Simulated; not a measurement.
Surface energy of the (100) surface of ScAl3 in its 1x1 cell (cut with top plane Al + Sc, bottom plane 2 Al), outermost plane spacing 2.05 Å in the ideal cut, worked from total energies, which count from the potentials' own zero.

Method: PBE (plane waves to 420 eV, PAW).

Slab: 12 atoms, Al9Sc3, 10.3 Å thick at the start (thin: gaps and levels are the slab's own); k 9x9x1, smearing 0.1 eV, dipole-corrected; all atoms relaxed; symmetry of the start imposed; no spin, no spin-orbit, no U.

```tsv
quantity	value
slab, Al9Sc3	-11247.5739 eV
bulk cell, Al3Sc, on the slab's in-plane mesh	-3750.1290 eV
area of one face	16.861 Å²
```

Q: What surface energy follows, as the mean over the slab's two faces?

A: the slab holds N = 3 bulk cells, so E(slab) − N·E(bulk) = 2.813 eV. Divided by 2A = 33.72 Å² this is 83.4 meV/Å², and with 1 eV/Å² = 16.02 J/m², γ = 1.34 J/m².
